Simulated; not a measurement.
Consider Cr in the bcc (W type) structure (space group Im-3m, No. 229; a = 2.8486 Å; not spin-polarised; relaxed with 0.1 eV smearing). Axes: x, y, z lie along the cube axes.

(Cell as relaxed with PBE.)

Levels (PAW): PBE (420 eV, no spin-orbit coupling); r2SCAN (500 eV, spin-orbit coupling left out).

Each level relaxes its own structure.

| base | PBE | r2SCAN |
|---|---|---|
| volume per atom | 11.56 Å³ | 11.33 Å³ |
| lattice parameter a | 2.849 Å | 2.830 Å |
| band gap | zero | zero |

One thing is altered: uniaxial strain ε_xx = +0.46 %, all other strain components held at zero; the atoms relax in the strained cell.

```csv
quantity,PBE,r2SCAN
energy relative to the base (free energy F),+0.4 meV/atom,+0.4 meV/atom
"stress (xx, yy, zz, yz, xz, xy; compression positive)","(-2.2, -0.6, -0.6, 0.0, 0.0, 0.0) GPa","(-2.4, -0.7, -0.7, 0.0, 0.0, 0.0) GPa"
shortest interatomic distance,2.471 Å,2.454 Å
```

PBE's shortest interatomic distance lies 0.0164 Å above r2SCAN's (0.7 %); the two agree on the energy relative to the base. Neither level is exact; r2SCAN is the comparison here, not a measurement.

Whether these cells are dynamically stable was not tested. Seeded moments were not kept for the base. All final runs are without spin polarisation. Real Cr is antiferromagnetic at low temperature and ambient pressure, an order that this cell doesn't hold.
